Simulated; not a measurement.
SiF₄ (I-43m, No. 217, 5 atoms in the cell), treated with PBEsol-D3(BJ) (PAW).

Settings: plane-wave cutoff 520 eV, 10×10×10 k mesh, Fermi–Dirac smearing 0.01 eV, scalar-relativistic PAW data made under PBE.

Cell (relaxed at this level):

```cif
data_F4Si
_chemical_formula_sum 'Si1 F4'
_space_group_name_H-M_alt 'P 1'
_space_group_IT_number 1
_cell_length_a 4.69934
_cell_length_b 4.69934
_cell_length_c 4.69934
_cell_angle_alpha 109.471
_cell_angle_beta 109.471
_cell_angle_gamma 109.471
loop_
_space_group_symop_operation_xyz
  'x, y, z'
loop_
_atom_site_label
_atom_site_type_symbol
_atom_site_fract_x
_atom_site_fract_y
_atom_site_fract_z
_atom_site_occupancy
Si1 Si 0.00000 0.00000 0.00000 1
F1 F 0.66608 0.66608 0.66608 1
F2 F 0.00000 0.00000 0.33392 1
F3 F 0.00000 0.33392 0.00000 1
F4 F 0.33392 0.00000 0.00000 1
```

Problem. Predict the bulk modulus, band gap and smallest direct gap on the k points sampled.

Solution. 
* **bulk modulus**: 5.69 GPa
* **band gap**: 7.85 eV (indirect)
* **smallest direct gap on the k points sampled**: 8.44 eV

Note: the relaxation could not lower the start's symmetry, so the cell can be a saddle point above a distorted one.

It cost about 5 core-minutes (a rough figure) of CPU time.
